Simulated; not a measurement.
Some atoms of an NVE trajectory of MoTe2 (2H layers), cell Te48Mo24, started from the crystal [in the run: it stayed crystalline; mean temperature 666 K (target 680 K); density 7.70 g/cm³; under uneven stress (diagonal components 0.8 GPa apart)]; time step 3.0 fs, velocity Verlet. These are PBE + D3(BJ), large-core Te (plane waves, PAW) values and carry that method's errors. On the run's last frame a denser k-mesh moved the forces by 0.070 eV/Å rms, the static pressure by -0.26 GPa and the free energy by -13 meV/atom, which is about how far such values are converged.

```csv
atom,mass (u),x y z (Å),v (Å/fs),F (eV/Å)
Te7,127.600,-0.11010 1.90791 8.63574,-0.001961 0.000593 -0.000291,-0.4594 -0.0023 0.1911
Mo13,95.950,1.59494 7.02067 10.43052,-0.002734 0.001335 0.000946,0.4561 -0.5144 1.0216
Te35,127.600,5.25488 4.85125 8.67418,-0.002052 0.000438 -0.000318,-0.0922 0.6444 -0.0426
Mo39,95.950,7.02163 9.98528 10.64049,0.001428 -0.000439 0.001032,-0.4156 0.7225 -0.7511
Te56,127.600,8.53785 1.16612 1.64258,0.001700 0.000107 0.001483,0.1692 0.5539 -0.0922
Mo63,95.950,10.45463 10.04191 10.37904,-0.000909 0.004362 -0.001553,1.0459 0.3886 2.2980
```

Task: Give their positions one step later.

Result: x' = x + vΔt + FΔt²/(2m), with 1 eV/(Å·u) = 0.0096485 Å/fs².
| atom | x' y' z' (Å) |
|---|---|
| Te7 | -0.11614 1.90968 8.63493 |
| Mo13 | 1.58695 7.02444 10.43382 |
| Te35 | 5.24870 4.85279 8.67322 |
| Mo39 | 7.02572 9.98429 10.64325 |
| Te56 | 8.54301 1.16663 1.64700 |
| Mo63 | 10.45238 10.05518 10.37543 |
